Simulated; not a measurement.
The starting structures come from a database of crystals and need not be the phases stable at ambient conditions.

 Where the default PAW files enter, the runs use the earlier of the program's two default sets.

# Evanescent states of KAs₄ClO₆ (P6/mmm, not sure to be the ambient phase, 12 atoms a cell, 17.8 Å³ an atom, -2 GPa at this level) along the normal of (001)

These are r2SCAN (plane waves, PAW) values and carry that method's errors.

The gap is the functional's own, uncorrected, and κ follows it; spin-orbit coupling is left out.

Energies count from the valence-band top; κ is the least over a 12×12 mesh across the current.

| E (eV) | κ (1/Å) | where |
|---|---|---|
| 0.10 | 0.117 | Γ |
| 0.28 | 0.190 | Γ |
| 0.47 | 0.234 | Γ |
| 0.67 | 0.265 | Γ |
| 0.85 | 0.289 | Γ |
| 1.04 | [?] | Γ |
| 1.24 | [?] | Γ |
| 1.43 | [?] | Γ |
| 1.61 | [?] | Γ |
| 1.80 | [?] | Γ |
| 2.00 | [?] | Γ |
| 2.19 | [?] | Γ |
| 2.38 | [?] | Γ |
| 2.56 | [?] | Γ |
| 2.75 | [?] | Γ |
| 2.94 | [?] | Γ |
| 3.13 | 0.306 | Γ |
| 3.33 | 0.282 | Γ |
| 3.52 | 0.248 | Γ |
| 3.71 | 0.193 | Γ |
| 3.90 | 0.030 | off Γ |

**Question.** What belongs in the gaps?

**Answer.** 
- 1.04, κ (1/Å): 0.308
- 1.24, κ (1/Å): 0.323
- 1.43, κ (1/Å): 0.334
- 1.61, κ (1/Å): 0.342
- 1.80, κ (1/Å): 0.348
- 2.00, κ (1/Å): 0.351
- 2.19, κ (1/Å): 0.352
- 2.38, κ (1/Å): 0.349
- 2.56, κ (1/Å): 0.344
- 2.75, κ (1/Å): 0.336
- 2.94, κ (1/Å): 0.324
